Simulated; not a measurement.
Al-slab (√3×√3) on hBN (2×2), started at parallel, shifted by (2/3,1/3) (layers strained to one cell); the local minimum reached from a spacing of 3.1 Å, and another start can end elsewhere

Calculation: PBE+D3(BJ) (plane waves to 420 eV, PAW). No spin–orbit coupling. Its k-point mesh 9×9×1, Fermi–Dirac width 0.05 eV. A dipole correction is on.

```
Quantity                                                                                                                                                    Result
--------------------------------------------------------------------------------------------------------------  --------------------------------------------------
gap between facing atomic planes                                                                                                                            3.52 Å
step of the vacuum level across the stack (top less bottom)                                                                                               +0.46 eV
in-plane strain of Al-slab against the same thin slab relaxed alone                                                                                         +5.0 %
interaction energy of the frozen layers                                                                                                               -18.1 meV/Å²
end of the close start of the same cell                                                                         spacing 3.53 Å, energy 0.0 meV/Å² against this one
interaction energy without the D3 term at this geometry                                                                                                +2.4 meV/Å²
work functions of the lower and upper faces                                                                                                       3.39 and 3.84 eV
electron and hole barriers of hBN, by shifting the isolated sheet's edges rigidly with the potential inside it                                    2.19 and 2.49 eV
work function of the free Al-slab face                                                                                                                     3.87 eV
electron barrier by the Schottky–Mott rule, from the layers frozen as in the stack                                                                         2.75 eV
```

```
CELL_PARAMETERS angstrom
      5.01764     0.00000     0.00000
     -2.50882     4.34540     0.00000
      0.00000     0.00000    28.06300
ATOMIC_POSITIONS crystal
  B  0.16679 0.33335 0.31457
  B  0.16657 0.83321 0.31457
  B  0.66667 0.33333 0.31455
  B  0.66665 0.83343 0.31457
  N  0.33334 0.16655 0.31437
  N  0.33333 0.66667 0.31429
  N  0.83345 0.16679 0.31437
  N  0.83321 0.66666 0.31437
  Al 0.33337 0.00023 0.43995
  Al 0.66686 0.66663 0.43995
  Al 0.99977 0.33314 0.43995
  Al 0.66667 0.33333 0.52022
  Al 0.00000 0.00000 0.52021
  Al 0.33333 0.66667 0.52022
  Al 0.66667 0.00000 0.59855
  Al 0.00000 0.66667 0.59855
  Al 0.33333 0.33333 0.59855
  Al 0.33333 0.00000 0.67887
  Al 0.66667 0.66667 0.67887
  Al 0.00000 0.33333 0.67887
```
